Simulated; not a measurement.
## hcp Ti (0 0 1) on corundum In2O3 (0 0 1), one O vacancy in the substrate at each interface (film strained to the substrate, started from cuts of the bulks and a machine-learned relaxation)

A periodic stack without vacuum, hcp Ti (0 0 1) on corundum In2O3 (0 0 1), one O vacancy in the substrate at each interface (film strained to the substrate, started from cuts of the bulks and a machine-learned relaxation): substrate slab In12O16, film Ti16, surface cells [[0, 1], [-1, 0]] and [[-2, -2], [0, -2]], film strained by -5.1 and -5.1 %, outermost planes In/In and Ti/Ti as cut, which need not be the usual terminations and can put a slab off its formula.

The start was prepared with a machine-learned potential, and the result is one local minimum, with the in-plane cell held and forces under 0.04 eV/Å; the film can end far from its bulk form.

Calculation: PBE (plane waves to 420 eV, PAW). Spin–orbit coupling is left out; the runs are not spin-polarised; PBE gaps are too small against experiment. Its k-point mesh 6×6×1, Fermi–Dirac width 0.05 eV.

- interface area: 26.9 Å²
- period: 25.63 Å
- gaps between the outermost planes at the two interfaces: 0.15 and 1.03 Å
- In–Ti contacts across the interfaces within 1.22 times the sum of covalent radii: 17, mean 3.17 Å
- O–Ti contacts across the interfaces within 1.22 times the sum of covalent radii: 6, mean 1.90 Å

```
CELL_PARAMETERS angstrom
      5.57426    -0.00109    -0.12710
      2.78633     4.82756    -0.13971
      1.74823     0.40443    25.59707
ATOMIC_POSITIONS crystal
  In 0.55214 0.61759 0.11000
  In 0.87690 0.97604 0.13195
  In 0.44945 0.30326 0.03755
  In 0.20333 0.30409 0.20355
  O  0.84084 0.33767 0.17006
  O  0.53906 0.93086 0.16705
  O  0.82324 0.73682 0.06548
  O  0.22713 0.64960 0.16954
  O  0.18682 0.95644 0.06765
  In 0.84900 0.97458 0.29967
  In 0.17619 0.30866 0.32703
  In 0.52891 0.64149 0.23206
  In 0.49931 0.63897 0.39650
  O  0.13782 0.67608 0.36240
  O  0.89147 0.60411 0.26616
  O  0.83840 0.26693 0.36215
  O  0.19050 0.01097 0.26568
  O  0.53518 0.97873 0.36291
  O  0.48564 0.30594 0.26473
  In 0.14053 0.31083 0.48536
  In 0.45713 0.62627 0.52578
  In 0.82541 0.97209 0.42287
  In 0.65134 0.91061 0.58588
  O  0.17699 0.93243 0.46372
  O  0.08701 0.57813 0.55245
  O  0.49046 0.34226 0.46056
  O  0.08683 0.13444 0.61608
  O  0.78057 0.63775 0.45489
  Ti 0.75842 0.84392 0.69757
  Ti 0.69923 0.32800 0.64282
  Ti 0.22987 0.88226 0.67340
  Ti 0.15984 0.43540 0.62194
  Ti 0.30174 0.37899 0.73212
  Ti 0.32922 0.83142 0.78364
  Ti 0.81615 0.34267 0.74527
  Ti 0.84258 0.79734 0.79558
  Ti 0.56652 0.80196 0.88754
  Ti 0.54696 0.33032 0.84113
  Ti 0.06084 0.81246 0.88963
  Ti 0.06376 0.30241 0.84644
  Ti 0.29519 0.30960 0.93750
  Ti 0.24031 0.90610 0.99721
  Ti 0.77978 0.31509 0.94178
  Ti 0.82951 0.74217 0.99411
```
